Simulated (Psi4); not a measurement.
Psi4 1.11, HF/def2-svp: Ti(Cl)(OH)2(Cp) ([OH][Ti+]([OH])[Cl].c1cc[cH-]c1), 16 atoms. The geometry is a generated start, not checked to be a minimum at this level.

| Quantity | Value |
|---|---|
| task | energy |
| method | scf |
| basis | def2-svp |
| memory | 3 GB |
| maxiter | 100 |
| keys of the molecule block | symmetry c1 |
| scf_type | df (default) |
| diis_max_vecs | 10 (default) |
| e_convergence | 1e-06 (default) |
| d_convergence | 1e-06 (default) |
| basis functions | 182 |

```xyz
16

Ti     0.0002     0.9127     0.0015
Cl     0.9489     1.9777    -1.6600
O      0.8445     1.6769     1.2700
H      1.0519     2.5248     1.6728
O     -1.5221     1.6772    -0.0960
H     -1.9024     2.5546    -0.1940
C      0.4276    -1.1153     1.0459
C      1.2591    -1.0589    -0.0910
C      0.4295    -1.0389    -1.2371
C     -0.9134    -1.0801    -0.8093
C     -0.9189    -1.1131     0.6042
H      0.7577    -1.2427     2.0694
H      2.3404    -1.1400    -0.0933
H      0.7700    -1.1047    -2.2645
H     -1.7826    -1.1770    -1.4495
H     -1.7905    -1.2532     1.2310
```

Charge 0 and multiplicity 1 are set for this test and not shown to be the ground state.

With the defaults (damping_percentage = 0, diis = true, scf_initial_accelerator = adiis, guess = auto, which took SAD, level_shift = 0, level_shift_cutoff = 0.01) it converges in 9 SCF iterations. One run each on 2 threads, with these changes:
- damping_percentage = 60
- damping_percentage = 60, diis = false, scf_initial_accelerator = none
- damping_percentage = 20
- guess = sapgau
- guess = sap
- scf_initial_accelerator = none
- guess = gwh
- level_shift = 0.5, level_shift_cutoff = 0.001
- guess = core

Problem. Which runs fail or end elsewhere than the default run?

Solution. No convergence: damping_percentage = 60; damping_percentage = 60, diis = false, scf_initial_accelerator = none (the run ends without SCF convergence in 100 iterations). The rest reach the solution of the defaults.

| setting | SCF iterations | end |
|---|---|---|
| the defaults | 9 | same solution |
| level_shift = 0.5, level_shift_cutoff = 0.001 | 9 | same solution |
| scf_initial_accelerator = none | 9 | same solution |
| guess = sapgau | 12 | same solution |
| guess = core | 13 | same solution |
| guess = sap | 13 | same solution |
| guess = gwh | 14 | same solution |
| damping_percentage = 20 | 19 | same solution |
| damping_percentage = 60 | 100 | no convergence |
| damping_percentage = 60, diis = false, scf_initial_accelerator = none | 100 | no convergence |
